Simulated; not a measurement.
Starting structure for a constructed model of the (111)A surface of zinc-blende GaP, Ga-terminated, 2x2 P adatom at T1 (bottom of the slab: 3 H on 4 bottom sites).

```
CELL_PARAMETERS angstrom
      7.78845     0.00000     0.00000
     -3.89423     6.74500     0.00000
      0.00000     0.00000    30.50000
ATOMIC_POSITIONS crystal
  P  0.00000 0.00000 0.31502
  P  0.50000 0.00000 0.31502
  P  0.00000 0.50000 0.31502
  P  0.50000 0.50000 0.31502
  Ga 0.33333 0.16667 0.34108
  Ga 0.83333 0.16667 0.34108
  Ga 0.33333 0.66667 0.34108
  Ga 0.83333 0.66667 0.34108
  P  0.33333 0.16667 0.41927
  P  0.83333 0.16667 0.41927
  P  0.33333 0.66667 0.41927
  P  0.83333 0.66667 0.41927
  Ga 0.16667 0.33333 0.44533
  Ga 0.66667 0.33333 0.44533
  Ga 0.16667 0.83333 0.44533
  Ga 0.66667 0.83333 0.44533
  P  0.16667 0.33333 0.52352
  P  0.66667 0.33333 0.52352
  P  0.16667 0.83333 0.52352
  P  0.66667 0.83333 0.52352
  Ga 0.00000 0.00000 0.54958
  Ga 0.50000 0.00000 0.54958
  Ga 0.00000 0.50000 0.54958
  Ga 0.50000 0.50000 0.54958
  P  0.00000 0.00000 0.62777
  P  0.50000 0.00000 0.62777
  P  0.00000 0.50000 0.62777
  P  0.50000 0.50000 0.62777
  Ga 0.33333 0.16667 0.65383
  Ga 0.83333 0.16667 0.65383
  Ga 0.33333 0.66667 0.65383
  Ga 0.83333 0.66667 0.65383
  H  0.00000 0.00000 0.26781
  H  0.50000 0.00000 0.26781
  H  0.00000 0.50000 0.26781
  P  0.33333 0.16667 0.73219
```

Method: PBE (plane waves to 420 eV, PAW).

Model: 36-atom slab, 14.2 Å thick at the start with caps and adatoms, 3x3x1 mesh, Fermi-Dirac 0.025 eV, dipole correction, 8 atoms held, the rest relaxed; symmetry of the start imposed; no spin, no spin-orbit, no U. Held atoms (counted from 1): 9, 10, 11, 12, 13, 14, 15, 16.

Task: Which atoms move most when this structure relaxes, how far, and what energy is gained?

Result: the energy falls by 3.25 eV; 2 Ga–P bonds formed. In PBE it lies 0.03 eV a 1x1 cell over the lowest computed structure of the same composition (2x2 P adatom at T1, spin-polarised start). Moves over a fifth of the largest (Å, atoms counted from 1):

```
atom    Δx     Δy     Δz
----  ----  -----  -----
P36   0.00   2.24  -0.58
P28   0.00  -0.01  -0.54
```

Path of the relaxation:

| step | E − E_final (eV) |
|---|---|
| 1 | 3.253 |
| 4 | 2.492 |
| 7 | 2.445 |
| 10 | 2.291 |
| 14 | 1.338 |
| 17 | 0.280 |
| 20 | 0.019 |
| 23 | 0.000 |
